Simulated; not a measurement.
Data:

End structure of a flat layer of composition H (1 atom a cell), a constructed model, named by its composition alone, at the in-plane lattice given:

```xyz
1
Lattice="3.0000 0.0000 0.0000 -1.5000 2.5981 0.0000 0.0000 0.0000 17.0000" Properties=species:S:1:pos:R:3 pbc="T T T"
H      0.0000     0.0000     8.0000
```

Slab: 1 atoms; k 9x9x1, smearing 0.05 eV, dipole-corrected; all atoms relaxed; held to the start's symmetry, so lower structures may exist; spin-polarised (start moments in μB, atoms counted from 1: H1 1; the one-atom cell leaves no room for antiferromagnetic orders, which may lie lower), no spin-orbit, no U.

Q: Estimate the highest filled level below the top vacuum level that PBE with D3(BJ) dispersion returns for this input.

A: 6.64 eV

Q: Give the magnetic moment of the cell at the level PBE with D3(BJ) dispersion.

A: 1.00 μB
